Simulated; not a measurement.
AlAs (F-43m), PBEsol with spin-orbit coupling, rigid bands run with an electronic-structure code: band gap 1.25 eV, N_c = 1.75e19 cm⁻³ and N_v = 2.39e19 cm⁻³ at 300 K, conductivity masses of 0.327 mₑ (electrons) and 0.591 mₑ (holes). Take k_BT = 0.02585 eV.

### Question
Find the intrinsic carrier density and the intrinsic Fermi level.

### Answer
n_i = √(N_c N_v) exp(−E_g/2k_BT) = 2.05e19 × exp(−24.18) = 6.5e8 cm⁻³. The level lies (k_BT/2) ln(N_v/N_c) = 4 meV from mid-gap (positive towards the conduction band). Each 0.1 eV added to the gap lowers n_i by a factor of 6.9.

### Question
What built-in voltage has an abrupt junction with N_A = 1e17 and N_D = 1e17 cm⁻³, all dopants ionised?

### Answer
V_bi = E_g/e − (k_BT/e) ln(N_c N_v/(N_A N_D)) = 1.25 − 0.02585 × 10.64 = 0.97 V. It follows the computed gap one for one.

### Question
A film of it is 3 nm thick. Estimate the confinement energies in an infinite well.

### Answer
ħ²π²/(2m t²) = 0.376 eV·nm²/(m/mₑ × t²) gives 128 meV for electrons and 70.7 meV for holes, so the gap would widen to about 1.45 eV. Finite barriers and nonparabolic bands lower this, and with several valleys or bands the heaviest mass along the normal sets the lowest level, not this average.

Rigid, parabolic bands with the computed gap; masses take one relaxation time for all states.
